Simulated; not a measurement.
Start of a relaxation of a free linear chain of Au atoms:

```yaml
crystal:
  lattice:
    - [11.00000, 0.00000, 0.00000]
    - [0.00000, 11.00000, 0.00000]
    - [0.00000, 0.00000, 5.20000]
  atoms:
    - { symbol: Au, position: [0.50000, 0.50000, 0.00000] }
    - { symbol: Au, position: [0.50000, 0.50000, 0.50000] }
```

Computed with PBE (plane waves to 420 eV, PAW). Mesh 1×1×58. No spin polarisation, so a magnetic state wasn't tested. Periodic along z alone, with about 11 Å of vacuum beside it. A hypothetical model. Values not marked SOC lack spin–orbit coupling. Fermi–Dirac width 0.02 eV. The period is free, but the symmetry of the start keeps the chain straight and evenly spaced, so buckling into a zigzag and pairing of the atoms weren't tested.

Q: What does it relax into, and how much energy is released?

A: The free energy falls by 0.003 eV a period.

```yaml
crystal:
  lattice:
    - [11.00000, 0.00000, 0.00000]
    - [0.00000, 11.00000, 0.00000]
    - [0.00000, 0.00000, 5.16087]
  atoms:
    - { symbol: Au, position: [0.50000, 0.50000, 0.00000] }
    - { symbol: Au, position: [0.50000, 0.50000, 0.50000] }
```
